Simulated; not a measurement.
## CdS: thickness series

Base system: CdS in the zinc blende structure (space group F-43m, No. 216).

```
CdS
1.0
    0.00000     2.96355     2.96355
    2.96355     0.00000     2.96355
    2.96355     2.96355     0.00000
S Cd
1 1
Direct
  0.75000   0.75000   0.75000
  0.00000   0.00000   0.00000
```

Cartesian axes are those of the cell as printed.

Free-standing slabs (2 atom(s) a layer) normal to [110] with 15 Å of vacuum; in-plane cell held at bulk.

The values are results of plane-wave PAW DFT at the PBE level (unnamed code 420 eV), without spin-orbit coupling, earlier PAW set, not measurements.

Notes on the quantities. excess energy per area of both faces: slab less bulk energy over the cell's area: twice a surface energy.

| variant | band gap | excess energy per area of both faces | gap character | thickness between the outermost nuclei |
|---|---|---|---|---|
| base | 1.04 eV | – | – | – |
| 1 layer | 1.97 eV | – | indirect, U → Γ | – |
| 2 layers | 2.09 eV | 0.57 J/m² | direct at Γ | 2.43 Å |
| 3 layers | 1.75 eV | 0.76 J/m² | direct at Γ | 4.44 Å |
| 4 layers | [?] | [?] | direct at Γ | 6.61 Å |
| 5 layers | 1.55 eV | 0.71 J/m² | direct at Γ | 8.66 Å |
| 6 layers | 1.48 eV | 0.70 J/m² | direct at Γ | 10.78 Å |
| 7 layers | 1.42 eV | 0.71 J/m² | direct at Γ | 12.86 Å |

Task: Some entries are withheld; estimate them.

Result: 
- 4 layers, band gap: 1.66 eV
- 4 layers, excess energy per area of both faces: 0.69 J/m²

The excess energy carries the mismatch between the slab's and the bulk's meshes. Stability against distortions was not tested. Labels are those of the standard path for the cell's own space group.
